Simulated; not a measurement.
Start from TaC in the rock salt structure (space group Fm-3m, No. 225; a = 4.4623 Å; relaxed with 0.1 eV smearing).

Method: r2SCAN, no spin-orbit coupling.

Before the change:

```
Item       Result
--------  -------
Pressure  0.0 GPa
```

Perturbation: the cell is scaled by 0.9656 in all directions; the atoms relax in the strained cell.

Q: Predict the new energy relative to the base.

A: The energy goes up by 140 meV/atom.

Q: Predict the new pressure.

A: The pressure goes from zero to 44.2 GPa.

Whether these cells are dynamically stable was not tested. All final runs are without spin polarisation. An odd electron count without spin: TaC.
